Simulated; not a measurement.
**Cohesive energy of cubic perovskite CsPbBr3 (cubic high-temperature phase) at several levels of theory**

No measured value is used here.

```tsv
level (code)	value (eV/atom)	cell (Å³/atom)
LDA	3.35	38.42
PBE	2.87	43.26
PBEsol	3.06	40.50
r²SCAN	2.98	41.87
HSE06	2.83	42.58
```

Density-functional levels without +SOC have no spin–orbit coupling, which shifts binding energies of heavy elements. LDA, PBE, PBEsol, r²SCAN, HSE06: the relaxation could not lower the start's symmetry, so the cell can be a saddle point above a distorted one. Each level is taken at its own relaxed cell. Cutoffs and k meshes differ between the levels. The program's density-functional and Hartree–Fock values are scalar-relativistic unless marked +SOC, with PAW data made under PBE.

The program is a code for electronic structure.
